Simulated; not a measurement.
The parent structure is CuCl in the wurtzite structure (space group P6_3mc, No. 186).

CuCl is taken in the hexagonal space group P6₃mc (No. 186), the wurtzite structure, Pearson symbol hP4. Lattice parameters: a = 3.7164 Å, b = 3.7164 Å, c = 6.1840 Å, α = 90.00°, β = 90.00°, γ = 120.00°. Cu on 2b is surrounded by 4 Cl at 2.273–2.297 Å (tetrahedral). Cl on 2b has 4 Cu at 2.273–2.297 Å (tetrahedral). (Neighbours: up to the widest gap in distance over summed covalent radii, below 1.35, at either atom; cation-cation and far metal-metal contacts left out.)

The values are results of DFT with PBEsol, PAW potentials and a 420 eV plane-wave cutoff, without spin-orbit coupling, not measurements.

For the base:

| Item | Result |
|---|---|
| Valence-band top at Γ | 0.00, 0.00, -0.06 eV |
| Density | 4.45 g/cm³ |

It is then changed as follows: cell and atoms relaxed at a pressure of 5 GPa.

Q: Predict the new mean gap deformation potential ΔEg/Δln V.

A: The mean gap deformation potential ΔEg/Δln V amounts to -2.5 eV.

Q: What happens to the valence-band top at Γ?

A: The valence-band top at Γ (three highest levels, from the VBM) changes from 0.00, 0.00, -0.06 eV to 0.00, 0.00, -0.05 eV.

Q: What happens to the density?

A: The density grows by 0.319 g/cm³ (4.45 g/cm³ → 4.76 g/cm³).

Load acts through the strain it causes; cell and atoms are relaxed under it. No phonon test of stability was made. Tetrahedral semiconductors of this kind turn to denser phases somewhere between about 1 and 50 GPa; those were not computed, so compressed cells here can lie past the real transition. No Hubbard U is applied. All final runs are without spin polarisation. This is not the structure that CuCl has at room temperature and ambient pressure.
